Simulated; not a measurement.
Starting geometry of a relaxation of a model of amorphous Zr20O42Ti, as a machine-learned potential (CHGNet) left it. It is a model cell: composition and starting density were chosen by hand, and all elements were melted together.

```
TiZr20O42
1.0
    9.32345     0.00000     0.00000
    0.00000     9.32345     0.00000
    0.00000     0.00000     9.32345
Zr O Ti
20 42 1
Direct
  0.15412   0.44738   0.41840
  0.82100   0.83462   0.94681
  0.92087   0.76526   0.58972
  0.26896   0.79033   0.49350
  0.50300   0.70775   0.78008
  0.76401   0.46788   0.82967
  0.43086   0.35360   0.94235
  0.59430   0.89654   0.39561
  0.86440   0.15689   0.49720
  0.56654   0.33645   0.53974
  0.73972   0.21750   0.14665
  0.16718   0.53611   0.77584
  0.35654   0.10548   0.28883
  0.13346   0.16579   0.02484
  0.00661   0.50147   0.11647
  0.72989   0.57661   0.30357
  0.24923   0.18584   0.65389
  0.19124   0.84474   0.91464
  0.39114   0.65900   0.15004
  0.66223   0.10019   0.77686
  0.35466   0.18409   0.07551
  0.99280   0.77258   0.81318
  0.09912   0.62447   0.57101
  0.97955   0.48969   0.88733
  0.37915   0.87817   0.30989
  0.35240   0.55943   0.90096
  0.57775   0.51762   0.43959
  0.68416   0.65325   0.91796
  0.48794   0.78658   0.56206
  0.58916   0.72881   0.22520
  0.76543   0.28053   0.67136
  0.15196   0.05399   0.22401
  0.88184   0.75297   0.14680
  0.05925   0.84044   0.40621
  0.55068   0.47759   0.73580
  0.95924   0.52541   0.33564
  0.88153   0.99185   0.64020
  0.27538   0.01526   0.52486
  0.73608   0.30140   0.36750
  0.19345   0.05006   0.83018
  0.81325   0.59185   0.65777
  0.06161   0.25230   0.52226
  0.64731   0.28129   0.93918
  0.02290   0.95411   0.02538
  0.16186   0.37344   0.20520
  0.86131   0.04992   0.29372
  0.21126   0.32054   0.86868
  0.27360   0.74877   0.72797
  0.46232   0.19945   0.73878
  0.57304   0.07494   0.24406
  0.94501   0.25876   0.07437
  0.77232   0.77222   0.42676
  0.40267   0.81506   0.97487
  0.47649   0.46276   0.12671
  0.64146   0.88391   0.79109
  0.28772   0.61351   0.35064
  0.78001   0.46090   0.11692
  0.37720   0.26695   0.43708
  0.26257   0.41777   0.62035
  0.15838   0.67345   0.07176
  0.63348   0.08007   0.53449
  0.75135   0.04014   0.98433
  0.99109   0.91388   0.23470
```

Calculation: PBE, scalar-relativistic without spin-orbit coupling (plane waves to 420 eV, PAW). Sampling: the zone centre alone; Fermi-Dirac width 0.02 eV; no spin polarisation. The cell may change its shape at fixed volume.

Cut-offs for bonds: Zr-Zr 3.41 Å, Zr-O 2.80 Å, Zr-Ti 3.27 Å, O-O 1.58 Å, O-Ti 2.49 Å, Ti-Ti 3.12 Å. Two cations that share two anions don't count as bonded, nor two that share one unless they lie closer than Zr-Zr 3.32 Å, Zr-Ti 3.18 Å, Ti-Ti 3.04 Å.

Task: What does the relaxation do?

Result: The energy falls by 32 meV/atom in 23 steps, and the largest force component goes from 0.51 to 0.018 eV/Å. Self-consistency was reached. Stress components of up to 1.7 GPa stay. Mean coordination at one set of cut-offs (metal atoms count anions alone where O, N, F or Cl are present): Zr 6.70 to 6.55, O 3.31 to 3.24, Ti 5.00 to 5.00.

Task: How do the atoms move (Å, apart from the cell's own change and a common shift)?

Result: 
```csv
atom,dx,dy,dz
O53,-0.69,0.60,0.47
Zr5,0.62,-0.42,-0.44
Zr16,-0.39,0.24,-0.65
O26,0.44,0.31,-0.24
O60,0.02,-0.30,-0.47
O30,-0.10,0.38,-0.30
O54,0.11,0.41,0.01
O41,-0.40,0.09,0.07
O35,0.17,-0.38,0.05
O37,0.12,-0.28,-0.27
Zr19,-0.15,0.36,-0.10
O27,0.29,-0.17,-0.22
O58,0.31,-0.17,0.13
O47,0.19,0.25,0.20
Zr20,-0.32,-0.09,0.16
O39,0.24,-0.24,0.12
Zr10,0.30,-0.13,-0.10
Zr18,-0.24,0.20,-0.09
O31,0.05,-0.20,0.22
O40,-0.16,0.24,0.03
O48,-0.21,0.20,0.02
O22,-0.25,0.12,-0.05
Zr6,0.10,-0.18,0.19
O28,0.15,-0.16,0.17
O61,0.04,-0.18,0.20
O21,0.00,0.22,0.16
O24,0.02,-0.12,-0.23
O43,-0.13,-0.07,0.21
Zr7,0.10,0.21,0.09
O49,-0.10,-0.17,0.13
O56,-0.13,0.15,-0.12
Zr14,0.06,0.13,0.17
Zr9,0.09,-0.08,0.19
O57,0.09,-0.16,-0.10
Zr3,-0.06,-0.15,-0.13
Zr12,0.17,0.08,0.08
O29,-0.04,-0.17,-0.09
O52,-0.15,-0.07,-0.10
O55,-0.02,-0.16,0.08
Zr15,0.04,-0.17,-0.03
O46,-0.10,-0.12,0.07
Zr11,0.09,-0.14,0.05
O23,-0.09,-0.09,0.10
O34,0.04,-0.14,-0.07
Zr1,-0.14,0.07,0.03
Zr17,0.11,0.10,-0.03
O32,-0.02,0.05,0.14
O44,-0.11,0.06,0.08
Ti63,-0.10,0.02,0.09
O38,-0.12,0.02,0.01
O25,0.08,0.04,0.08
O36,0.10,-0.01,-0.05
O59,0.04,0.09,-0.05
Zr13,0.04,-0.08,0.04
O50,0.01,0.08,0.06
Zr4,-0.07,0.06,0.04
Zr8,0.09,0.02,-0.02
O33,-0.09,-0.02,0.00
O51,0.08,-0.04,-0.02
Zr2,-0.07,0.04,0.00
O42,0.05,-0.03,0.02
O45,-0.02,0.02,0.01
O62,-0.01,0.02,-0.01
```
